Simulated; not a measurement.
Consider a (001) superlattice of 12 layers of NaI and 2 of KBr (both in the rock salt type), in-plane lattice that of KBr; the cell holds Na12I12K2Br2.

Level of theory: PBE (plane waves to 420 eV, PAW). Spin–orbit coupling is left out; PBE gaps are too small against experiment; with elements this heavy it can move edges by tenths of an eV. Its k-point mesh 5×5×1, Fermi–Dirac width 0.01 eV.

Problem. Predict its period and gap.

Solution. 
```
Item                                                                                    Value
----------------------------------------------------------------------  ---------------------
period                                                                                45.40 Å
in-plane lattice vector                                                               4.739 Å
strain of bulk NaI held on this lattice, in plane and along the normal  +2.64 %, then -1.36 %
PBE gap of the superlattice over the mesh and listed points off it                    3.42 eV
```
